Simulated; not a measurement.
```xyz
8
Lattice="2.7036 0.0000 0.0000 -1.3518 2.3414 0.0000 0.0000 0.0000 17.4905" Properties=species:S:1:pos:R:3 pbc="T T T"
Ru     0.0000     0.0000     0.0000
Ru     0.0000     3.1218     2.1567
Ru     0.0000     1.5609     4.3726
Ru     0.0000     0.0000     6.5885
Ru     0.0000     3.1218     8.7452
Ru     0.0000     0.0000    10.9019
Ru     0.0000     1.5609    13.1178
Ru     0.0000     3.1218    15.3338
```

The numbers are results of PBE (plane waves to 420 eV, PAW), not measurements. Spin–orbit coupling is left out; the runs are not spin-polarised. Its k-point mesh 27×27×6, Fermi–Dirac width 0.1 eV.

Q: Which polytype is this, and how does it compare with the cubic form?

A: Ru 8H (hccchccc), stacking ACBACABC, hexagonality 25 %, space group P6_3/mmc (a stacking that need not occur in nature); -21 meV/atom against 3C, layer spacing over a = 0.8087 (ideal 0.8165).
